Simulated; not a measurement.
**A computed series for YN: response to strain**

Consider YN in the rock salt structure (space group Fm-3m, No. 225; a = 4.856 Å). Axes: x, y, z lie along the cube axes.

Strains are applied to the cell and any free atomic positions relax; under biaxial strain the out-of-plane vector relaxes too.

Computed with an electronic-structure code, PBEsol, PAW, cutoff 420 eV, scalar-relativistic without spin-orbit coupling.

Notes on the quantities. energy relative to the base: free energy F.

| case | energy relative to the base | band gap | space group |
|---|---|---|---|
| base | 0 meV/atom | 0.08 eV | Fm-3m (No. 225) |
| biaxial strain −3.07 %, plane normal [001], relaxed out of plane | ? | zero | I4/mmm (No. 139) |
| biaxial strain −1.87 %, plane normal [001], relaxed out of plane | ? | zero | I4/mmm (No. 139) |
| biaxial strain −0.18 %, plane normal [001], relaxed out of plane | +0.1 meV/atom | 0.07 eV | I4/mmm (No. 139) |
| tensor shear ε_xy = −1.65 % | ? | zero | Immm (No. 71) |

Some entries are withheld; estimate them.


- biaxial strain −3.07 %, plane normal [001], relaxed out of plane, energy relative to the base: +37 meV/atom
- biaxial strain −1.87 %, plane normal [001], relaxed out of plane, energy relative to the base: +13 meV/atom
- tensor shear ε_xy = −1.65 %, energy relative to the base: +6.1 meV/atom

A case with no gap was solved on a k-mesh chosen for an insulator, which is coarse for it. Stability against distortions was not tested. All final runs are without spin polarisation. The zero or small gap of YN can change with the level of theory.
